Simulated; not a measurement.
The (0001) surface of TiB2 in its 1x1 cell (cut with top plane 2 B, bottom plane 2 B)

The numbers are results of PBE (plane waves to 420 eV, PAW), not measurements.

Slab: 11 atoms, B8Ti3, 9.7 Å thick at the start (thin: gaps and levels are the slab's own); k 10x10x1, smearing 0.1 eV, dipole-corrected; all atoms relaxed; start symmetry kept, larger cells not searched; no spin, no spin-orbit, no U.

| Item | Result |
|---|---|
| work function of the top face | 6.04 eV |
| energy released by relaxation | 0.10 eV |
| cost | around 50 core-seconds (rough) |
